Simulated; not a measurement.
The reference is ZnGeAs2 in the chalcopyrite structure (space group I-42d, No. 122; a = 5.6549 Å, c = 11.1873 Å). Axes: x, y, z lie along a, b, c of the conventional cell.

The values are results of PBEsol, spin-orbit coupling left out, not measurements.

It is then changed as follows: a pure shear with ε_xz = ε_zx = 0.0040, atoms relaxed at fixed cell.

Predict the stress tensor and what it implies for the stiffness.

Stress of the strained cell less that of the base (GPa, compression positive):
```
   0.00    0.00   -0.42
   0.00    0.00    0.00
  -0.42    0.00    0.00
```

Then −Δσ/γ with γ = 2ε = 0.0080 gives relaxed-ion elastic constants: C55 ≈ 52 GPa.

Stability against distortions was not tested.
